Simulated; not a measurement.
Terminations of the (100) surface of silicon, measured from the surface '2 pairs of surface atoms bonded, H on every dangling bond'. Atoms come from or go to: B: alpha boron, C: graphite, Cl: ½ Cl2(g), Ge: germanium, H: ½ H2(g), P: black phosphorus, Si: silicon. ΔE is the energy of forming the row's surface from that one (negative: more stable at these reservoirs); the vacuum level's shift is aligned on the shared bottom. No zero-point or thermal terms. These are constructed structures in small cells; real faces may alloy, dewet or reconstruct in larger ones, and not all known structures of the face are among them. Slabs of about 16 Å, Fermi-Dirac smearing of 0.025 eV. Bottom of the slabs: built like the top, H on every dangling bond, free. Relaxed from the named starts with such symmetry as they have, on meshes of like density; energies extrapolated to zero smearing; spin only where a row says so; no spin-orbit coupling, no U. Brackets mark spin-polarised runs, whose order is one that fits the cell. Where a second, spin-polarised start was run, the lower counts. A dash marks a value that is undefined for that row (no clear gap, or no work function of a gapped slab) or was not read reliably on its mesh.

Calculation: PBE (plane waves to 420 eV, PAW).

```
surface                                                                                                                            atoms added per 1x1  ΔE per 1x1 (eV)  slab gap (eV)  shift of the vacuum level (eV)  work function (eV)
----------------------------------------------------------------------------------------------------------------------------  ------------------------  ---------------  -------------  ------------------------------  ------------------
2 pairs of surface atoms bonded, Ge on all surface atoms, no caps                                                                   +1 Ge, -1 H, -1 Si             0.75              –                            0.16                   –
2 pairs of surface atoms bonded, Ge on one of 4 surface atoms, no caps                                                        +0.25 Ge, -1 H, -0.25 Si             0.90           0.29                            0.28                   –
2 pairs of surface atoms bonded, B on one of 4 atoms under the surface, H on every dangling bond [spin start, no net moment]         +0.25 B, -0.25 Si             0.32              –                            0.58                5.47
2 pairs of surface atoms bonded, Ge on one of 4 atoms under the surface, no caps                                              +0.25 Ge, -1 H, -0.25 Si              [?]           0.39                            0.38                   –
2 pairs of surface atoms bonded, Ge on one of 4 atoms of the third shell, no caps                                             +0.25 Ge, -1 H, -0.25 Si              [?]           0.30                            0.39                   –
2 pairs of surface atoms bonded, Cl on both atoms of one pair (paired Si at depth 0.0 Å), H elsewhere                                  +0.5 Cl, -0.5 H            -0.79           1.01                            0.69                   –
2 pairs of surface atoms bonded, CH3 on every dangling bond                                                                                 +1 C, +2 H            -0.85           0.99                           -0.91                   –
2 pairs of surface atoms bonded, P on one of 4 atoms under the surface, H on every dangling bond [spin start, no net moment]         +0.25 P, -0.25 Si              [?]              –                           -0.29                3.52
2 pairs of surface atoms bonded, B on one of 4 atoms under the surface, no caps [spin start, no net moment]                    +0.25 B, -1 H, -0.25 Si              [?]              –                            0.00                4.52
```

What belongs in the gaps?


- 2 pairs of surface atoms bonded, Ge on one of 4 atoms under the surface, no caps, ΔE per 1x1 (eV): 0.97
- 2 pairs of surface atoms bonded, Ge on one of 4 atoms of the third shell, no caps, ΔE per 1x1 (eV): 1.01
- 2 pairs of surface atoms bonded, P on one of 4 atoms under the surface, H on every dangling bond [spin start, no net moment], ΔE per 1x1 (eV): 0.05
- 2 pairs of surface atoms bonded, B on one of 4 atoms under the surface, no caps [spin start, no net moment], ΔE per 1x1 (eV): 1.04
